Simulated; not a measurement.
InAs (zinc blende), cell In32As32, begun in the crystal structure [in the run: it stayed crystalline; mean temperature 735 K (target 760 K)]; MD at a mean temperature of 735 K and a mean pressure of 0.0 GPa, 2.4 ps sampled (in preparation the cell's shape was held), k-points: Γ only, no spin polarisation or spin-orbit coupling.

Prepared at the same level. On the run's last frame a denser k-mesh moved the forces by 0.041 eV/Å rms, the static pressure by -0.62 GPa and the free energy by -53 meV/atom, which is about how far such values are converged. Warnings of the run: stress scf threshold loose, symmetry auto disabled.

### Question
What As-In-As angle; first peak of g(As-In); first peak of g(As-As) does PBE give?

### Answer

| Property | Result |
|---|---|
| As-In-As angle | mean 109°, spread 7°, most frequent near 110° |
| first peak of g(As-In) | 2.69 Å, height 8.7 |
| first peak of g(As-As) | 4.43 Å, height 6.0 |
